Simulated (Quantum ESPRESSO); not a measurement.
**Parameter sweep on KTaO₃ (Pm-3m, 5 atoms in the cell)**

```xyz
5
Lattice="3.9413 0.0000 0.0000 0.0000 3.9413 0.0000 0.0000 0.0000 3.9413" Properties=species:S:1:pos:R:3 pbc="T T T"
K      1.9707     1.9707     1.9707
Ta     0.0000     0.0000     0.0000
O      0.0000     1.9707     0.0000
O      1.9707     0.0000     0.0000
O      0.0000     0.0000     1.9707
```

Base run A: PBEsol, PseudoDojo standard norm-conserving (PBESOL) pseudopotentials (Quantum ESPRESSO), self-consistent single point.

Its settings: ecutwfc = 85 Ry; occupations = smearing; smearing = fd; degauss = 0.0036749 Ry; potentials = {K: K.upf, Ta: Ta.upf, O: O.upf}; K_POINTS = automatic 8 8 8 0 0 0; conv_thr = 1e-10 Ry; mixing_beta = 0.4.

The starting cell comes from a database of computed structures (which also holds hypothetical and non-ambient phases and stackings), without a prior relaxation at this level. Its lattice was rescaled by a random factor within 2.5 % of one. Spin-orbit coupling is off. In the base run, with a pressure of about 6 GPa the cell is away from its equilibrium volume at this level.

| run | change | pressure (GPa) | gap on the mesh (eV) |
|---|---|---|---|
| A | base | 5.84 | 2.223 |
| B | input_dft: default → rpbe; potentials: PseudoDojo standard norm-conserving (PBE) [RPBE] | 16.32 | 2.398 |
| C | input_dft: default → revpbe; potentials: PseudoDojo standard norm-conserving (PBE) [revPBE] | 15.27 | 2.378 |
| D | input_dft: default → blyp; potentials: PseudoDojo standard norm-conserving (PBE) [BLYP] | 17.83 | 2.357 |
| E | input_dft: default → wc; potentials: PseudoDojo standard norm-conserving (PBE) [Wu-Cohen GGA] | 6.99 | 2.226 |
| F | input_dft: default → pw91; potentials: PseudoDojo standard norm-conserving (PBE) [PW91] | 11.90 | 2.312 |
| G | input_dft: default → vdw-df2; potentials: PseudoDojo standard norm-conserving (PBE) [vdW-DF2] | 19.99 | 2.388 |
| H | input_dft: default → vdw-df-cx; potentials: PseudoDojo standard norm-conserving (PBE) [vdW-DF-cx] | 7.49 | 2.271 |
| I | input_dft: default → rvv10; potentials: PseudoDojo standard norm-conserving (PBE) [rVV10] | 13.73 | 2.311 |

Run F against A: The pressure goes from 5.84 to 11.90 GPa and the gap on the mesh goes from 2.223 to 2.312 eV.

Run D against A: The pressure goes from 5.84 to 17.83 GPa and the gap on the mesh goes from 2.223 to 2.357 eV.
